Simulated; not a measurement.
Method: PBE (plane waves to 420 eV, PAW).

Electrostatic potential energy of an electron, averaged over planes parallel to the surface, in eV from the Fermi level, for N on the 1x1 (111) surface of fcc Ni, ferromagnetic, one in a 1x1 cell, started at the site 'hollow Ni-Ni-Ni over Ni at depth 4.0 Å':

```
z (Å)  V (eV)
-----  ------
5.38     5.07
5.67     5.07
5.95     5.07
6.23     5.07
6.52     5.06
6.80     5.05
7.08     5.03
7.37     4.98
7.65     4.87
7.93     4.64
8.22     4.17
8.50     3.17
8.78     1.05
9.07    -5.01
9.35   -14.26
9.63   -20.24
9.92   -18.99
10.20  -11.39
10.48   -2.99
10.77   -0.48
11.05   -4.81
11.33  -13.76
11.62  -20.13
11.90  -19.52
12.18  -12.32
12.47   -3.64
12.75   -0.35
13.03   -3.60
13.32  -12.24
13.60  -19.42
13.88  -19.99
14.17  -13.56
14.45   -4.54
14.73    0.04
15.02   -0.93
15.30   -7.88
15.58  -17.22
15.87  -21.88
16.15  -19.64
16.43  -14.02
16.72  -12.23
17.00  -12.10
17.28   -6.75
17.57    1.31
17.85    5.54
18.13    6.75
18.42    7.19
18.70    7.35
18.98    7.41
19.27    7.44
19.55    7.45
19.83    7.45
20.12    7.45
20.40    7.45
20.68    7.45
20.97    7.45
21.25    7.45
```

Set-up: 5 atoms, 6.0 Å thick at the start under the adsorbate (thin: gaps and levels are the slab's own); mesh 14x14x1; 0.1 eV smearing; dipole correction on; 2 atoms held, the rest relaxed; start symmetry kept, larger cells not searched; spin-polarised, no spin-orbit, no U, no dispersion correction. At the end it is bonded to 3 Ni. In PBE it is, or lies within 0.03 eV of, the lowest of the starts that converged.

Q: The surface cell has an area of 5.36 Å². What dipole along the normal does the step between the two vacuum levels imply?

A: the top vacuum level lies 2.38 eV above the bottom one; p = −ε₀ A ΔV (ε₀ = 0.005526 e/(V·Å)) gives -0.07 e·Å a cell.
